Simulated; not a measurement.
Response to strain in TlBr

The reference is TlBr in the CsCl type structure (space group Pm-3m, No. 221; a = 3.840 Å).

Strains are applied to the cell and any free atomic positions relax.

Level of theory: LDA, spin-orbit coupling left out.

Candidates:
(a) isotropic strain +0.50 %
(b) isotropic strain +1.50 %
(c) isotropic strain +2.00 %
(d) isotropic strain −1.00 %
(e) isotropic strain +2.50 %

Notes on the quantities. energy relative to the base: free energy F.

Problem. Order them by energy relative to the base, lowest first.

Solution. (a) isotropic strain +0.50 % (+0.7 meV/atom), (d) isotropic strain −1.00 % (+2.7 meV/atom), (b) isotropic strain +1.50 % (+5.7 meV/atom), (c) isotropic strain +2.00 % (+9.9 meV/atom), (e) isotropic strain +2.50 % (+15 meV/atom)

Stability against distortions was not tested.
